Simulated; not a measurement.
**Point defect Pb on the Ti site in tetragonal PbTiO3**

Method: PBE, PAW (plane waves to 420 eV). Cell and caveats: 135-site cell at the host's PBE lattice (a = 3.84 Å, c = 4.78 Å: PBE makes this crystal far more elongated along c than it really is, which affects the distances and moves below); 2×2×2 shifted k-points; start: the Ti site; charged states image-corrected; no spin–orbit coupling; no Hubbard U; energies good to tenths of an eV; flagged in the runs: a host whose relaxation on this sampling wasn't shown to rest, a strain field that reaches the edge of the cell.

Neighbours after relaxation, in Å: of the Pb atom: O 2.38, O 2.38, O 2.38, O 2.38, O 2.40, O 3.41.

| charge | moment (μB) | largest move off a lattice site (Å) | image correction with alignment (eV) |
|---|---|---|---|
| −2 | not spin-polarised | 0.97 | -0.09 |

No usable result was obtained for charge +1, 0, −1.

Flagged in the runs: a host whose relaxation on this sampling wasn't shown to rest, a strain field that reaches the edge of the cell.

All states together cost very roughly 2.9 core-hours.
